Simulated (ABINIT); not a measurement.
ABINIT 10.0.3, DFT, PBE, plane waves, JTH v2.0 PBE PAW: LaCl3 (from the phase in space group 176, mp-22896) (Cl6La2), 8 atoms. Basis and mesh were picked for this test and aren't claimed converged.

```json
{
 "cell": "7.54, 7.54, 4.37 Å; 90, 90, 120°",
 "task": "scf",
 "ecut": "20 Ha",
 "pawecutdg": "40 Ha",
 "nband": "40",
 "k mesh (ngkpt)": "2×2×4",
 "shiftk": "0×0×0",
 "nstep": "100",
 "tolvrs": "1e-09",
 "occopt": "1",
 "prtwf": "0",
 "prtden": "0",
 "paral_kgb": "1",
 "ranks over k-points and spins (np_spkpt)": "2",
 "ranks over bands (npband)": "1",
 "ranks over FFT planes (npfft)": "1",
 "bands a rank in one block (bandpp)": "40",
 "wfoptalg": "114",
 "nline": "4 (default)",
 "kptopt": "1 (default)",
 "k-points after symmetry": "6",
 "bands": "40",
 "symmetry_operations": "12"
}
```

Settings of this run: diemac = 12, npulayit = 7, diemix = 0.2, dielng = 1.07748, iprcel = 0, iscf = 17; 2 ranks.

```tsv
iteration	deltaE (Ha)	residm	nres2
1	-1.555E+02	1.421E-04	6.460E+00
2	1.238E-02	3.556E-05	3.599E+00
3	1.104E-02	1.774E-05	7.256E-01
4	-1.168E-03	2.155E-05	7.261E-02
5	-1.512E-04	7.919E-06	1.629E-02
6	-1.616E-04	1.654E-05	2.369E-03
7	-2.587E-05	1.243E-05	8.468E-04
8	-1.012E-05	1.047E-05	2.096E-04
9	-3.637E-06	9.918E-06	4.283E-05
10	-1.606E-06	1.024E-05	2.381E-05
11	-1.115E-06	6.381E-06	1.153E-05
12	-6.263E-07	7.752E-06	7.359E-06
13	-4.281E-07	5.666E-06	4.352E-06
14	-2.519E-07	7.395E-06	2.766E-06
15	-1.629E-07	7.441E-06	1.735E-06
16	-9.884E-08	3.874E-06	1.111E-06
17	-6.462E-08	4.752E-06	7.138E-07
18	-4.026E-08	3.134E-06	4.585E-07
19	-2.681E-08	5.893E-06	2.950E-07
20	-1.831E-08	2.420E-06	1.880E-07
21	-1.110E-08	2.453E-06	1.212E-07
22	-7.437E-09	1.464E-06	7.794E-08
23	-4.632E-09	2.494E-06	5.031E-08
24	-2.961E-09	1.200E-06	3.187E-08
25	-2.023E-09	2.291E-06	2.048E-08
26	-1.333E-09	8.711E-07	1.279E-08
27	-9.027E-10	2.573E-06	8.187E-09
28	-6.034E-10	7.953E-07	5.240E-09
29	-4.110E-10	1.830E-06	3.364E-09
30	-2.895E-10	8.007E-07	2.149E-09
31	-1.978E-10	1.573E-06	1.377E-09
32	-1.413E-10	8.812E-07	8.827E-10
```

It converged after 32 SCF iterations.

Q: The cycle is slow. Which setting should be changed?

A: One answer among several that fit: diemix = 0.7 (default) (11 SCF iterations) or diemix = 1 (11 SCF iterations), all else kept. The first change moves the result by: energy under 0.001 meV/atom, forces (largest component) under 0.001 meV/Å, pressure under 0.001 GPa. Counts are of single runs.
